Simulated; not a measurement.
# Au: energy against volume

Au (fcc, Fm-3m, 17.541 Å³/atom at rest, cube axes along x, y and z) under an equal strain ε along all three axes. r2SCAN in a plane-wave DFT program (PAW, default set), 500 eV, 27×27×27 Γ-centred mesh, Fermi-Dirac smearing 0.10 eV; ions are relaxed within the symmetry of each cell.

Here V stands for volume and E for E less E0.

| volume (Å³/atom) | E less E0 (meV/atom) | pressure (GPa) |
|---|---|---|
| 16.510 | 33.20 | 11.12 |
| 16.764 | 18.18 | 7.95 |
| 17.020 | 7.84 | 5.06 |
| 17.279 | 1.89 | 2.41 |
| 17.541 | 0.00 | 0.00 |
| 17.806 | 1.90 | -2.19 |
| 18.073 | 7.28 | -4.18 |
| 18.342 | 15.90 | -5.99 |
| 18.615 | 27.53 | -7.62 |
| 19.168 | ? | ? |

### Question
Fit E against V with the third-order Birch-Murnaghan form, a cubic in V^(-2/3), and predict the withheld value at V = 19.168.

### Answer
With u = V^(-2/3) - 0.148, the rows have u = 0.006230, 0.004668, 0.003133, 0.001619, 0.000126, -0.001348, -0.002796, -0.004219, -0.005628. Least squares gives E = 0.019 - 246.5·u + 858018·u² + 5880704·u³. Residuals (row less fit): -0.007, 0.017, -0.010, -0.004, -0.002, 0.004, -0.007, 0.010, -0.005; standard error 0.011 (degrees of freedom: 5). Its minimum lies at u = 0.000143, so V0 = (0.148143)^(-3/2) = 17.54. There d²E/du² = 1721000, so B0 = (4/9) × 17.54^(-7/3) × 1721000 × 0.160218 = 153 GPa (the last factor turns the table's units into GPa). At the withheld row, u = -0.008380, so E = 0.019 - 246.5 × (-0.008380) + 858018 × (-0.008380)² + 5880704 × (-0.008380)³ = 58.878 meV/atom. The calculation gives 58.84 meV/atom, 0.038 meV/atom below the prediction (0.1 % of the range of E in the table). The row lies outside the fitted rows, so this is an extrapolation. From the scatter of the fitted rows alone, a prediction at this place has a standard error of 0.046 meV/atom, so the miss is 0.8 times that.

In a metal these values are sensitive to mesh and smearing; energies are taken to zero smearing, stresses follow the free energy. Other structures, which can take over under pressure, weren't tried. Rows are the converged runs of the series near zero and its far end; series whose fitted rows scatter by over a few per cent of the range, as at a crossing or softening among them, aren't shown in this form.
